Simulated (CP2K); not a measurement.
Band structure of SrBrF (P1, 6 atoms in the cell).

```
CELL_PARAMETERS angstrom
      4.22393     0.00000     0.00000
      0.00000     4.22393     0.00000
      0.00000     0.00000     7.38159
ATOMIC_POSITIONS crystal
  Sr 0.98546 0.49839 0.81023
  Sr 0.47401 0.99358 0.18937
  Br 0.50659 0.98592 0.64635
  Br 0.01418 0.51099 0.35387
  F  0.51397 0.50476 0.99537
  F  0.00579 0.00636 0.00481
```

Level of theory: LDA (Pade form), GPW, DZVP-MOLOPT-SR-GTH basis, GTH-PADE potentials (GTH_POTENTIALS) in CP2K 2026.2.

Settings: CUTOFF = 550 Ry; REL_CUTOFF = 40 Ry; KPOINTS/SCHEME = MONKHORST-PACK 4 4 2; GAMMA_CENTERED = T; XC_FUNCTIONAL = PADE; Sr/BASIS_SET = DZVP-MOLOPT-SR-GTH-q10; Sr/POTENTIAL = GTH-PADE-q10; Br/BASIS_SET = DZVP-MOLOPT-SR-GTH-q7; Br/POTENTIAL = GTH-PADE-q7; F/BASIS_SET = DZVP-MOLOPT-SR-GTH-q7; F/POTENTIAL = GTH-PADE-q7; METHOD = GPW; EPS_DEFAULT = 1e-11; EXTRAPOLATION = USE_GUESS.

The starting cell comes from a database of computed structures (which also holds hypothetical and non-ambient phases and stackings), without a prior relaxation at this level. Its atoms were displaced at random from the sites of space group no. 129. Values carry the incompleteness of an atom-centred basis.

Problem. Predict the gap along the standard path and the places of the band edges.

Solution. The gap along the path is 4.81 eV, direct at Γ to within 0.01 eV.

Levels in eV from the top of the valence band on the SCF mesh, bands 21 to 25:
```
point     21     22     23     24    25
-----  -----  -----  -----  -----  ----
Γ      -1.03  -0.17  -0.03   0.00  4.81
X      -0.74  -0.61  -0.39  -0.27  6.38
M      -0.90  -0.86  -0.61  -0.57  6.67
Z      -0.95  -0.76  -0.08  -0.07  6.06
R      -0.71  -0.61  -0.26  -0.16  6.50
A      -0.83  -0.79  -0.67  -0.63  7.16
```

Higher empty bands are left out: an atom-centred basis made for the valence describes them poorly.
